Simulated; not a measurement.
A computed series for BeTe: element substitutions

Consider BeTe in the zinc blende structure (space group F-43m, No. 216).

```cif
data_Be4Te4
_chemical_formula_sum 'Te4 Be4'
_space_group_name_H-M_alt 'F-43m'
_space_group_IT_number 216
_space_group_name_Hall 'F -4 2 3'
_cell_length_a 5.60457
_cell_length_b 5.60457
_cell_length_c 5.60457
_cell_angle_alpha 90.000
_cell_angle_beta 90.000
_cell_angle_gamma 90.000
loop_
_atom_site_label
_atom_site_type_symbol
_atom_site_symmetry_multiplicity
_atom_site_Wyckoff_symbol
_atom_site_fract_x
_atom_site_fract_y
_atom_site_fract_z
_atom_site_occupancy
Te1 Te 4 c 0.25000 0.25000 0.25000 1
Be1 Be 4 a 0.00000 0.00000 0.00000 1
```
(The calculation used a cell of 2 atoms; values per cell refer to that cell.)

Each row replaces one element on all its sites; cell and atoms are relaxed.

Levels (PAW, earlier PAW set): PBEsol (420 eV, no spin-orbit coupling); r2SCAN (500 eV, no spin-orbit coupling); PBEsol+SOC (420 eV, with spin-orbit coupling).

Band gaps by level, all at the geometries relaxed with PBEsol:

```
case      PBEsol   r2SCAN  PBEsol+SOC
-------  -------  -------  ----------
base     1.84 eV  2.31 eV     1.54 eV
Te → Sn     zero     zero        zero
Te → Cd     zero     zero        zero
```

Single points use the geometry relaxed with PBEsol. The spin-orbit shifts are approximate. With Te present, leaving out spin-orbit coupling can change the band edges. No phonon test of stability was made. As relaxed here, BeSn and BeCd are hypothetical phases, not in the database extracts checked.
